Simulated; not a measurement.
A structure of (Mg,Cd)S alloy cell CdMgS2 (zinc blende start) off equilibrium:

```xyz
16
Lattice="0.0000 5.8240 5.8240 5.8242 -0.0005 5.8245 5.8242 5.8245 -0.0005" Properties=species:S:1:pos:R:3 pbc="T T T"
Mg    -0.0084     0.0000     0.0000
Cd     2.9108     2.9313     0.0188
Mg     2.9109     0.0124     2.9249
Mg     5.8158     2.9120     2.9120
Cd     0.0185     2.9120     2.9120
Mg     2.9109     5.8117     2.8991
Cd     2.9108     2.8927     5.8052
Cd     5.8427     5.8240     5.8240
S      1.4563     1.3719     1.4558
S      4.4054     4.4052     1.4927
S      4.4054     1.4189     4.3314
S      7.2805     4.3678     4.2839
S      1.4563     4.4521     4.3682
S      4.3227     7.2343     4.3218
S      4.3227     4.4138     7.3263
S      7.2805     7.2802     7.3641
```

Calculation: PBE (plane waves to 420 eV, PAW). Spin–orbit coupling is left out. Its k-point mesh 4×4×4, Fermi–Dirac width 0.01 eV.

What forces act on the atoms (eV/Å, in the order given), and what is the pressure?


```csv
atom,Fx,Fy,Fz
Mg1,-0.015,0.000,0.000
Cd2,0.003,-0.067,-0.067
Mg3,0.001,0.002,0.002
Mg4,-0.015,0.000,0.000
Cd5,-0.058,0.000,0.000
Mg6,0.001,-0.002,-0.002
Cd7,0.003,0.067,0.067
Cd8,-0.058,0.000,0.000
S9,0.003,0.049,-0.008
S10,0.022,0.007,0.007
S11,0.022,-0.007,-0.007
S12,0.003,-0.008,0.049
S13,0.003,-0.049,0.008
S14,0.041,0.066,0.066
S15,0.041,-0.066,-0.066
S16,0.003,0.008,-0.049
```

Pressure: -0.41 GPa.
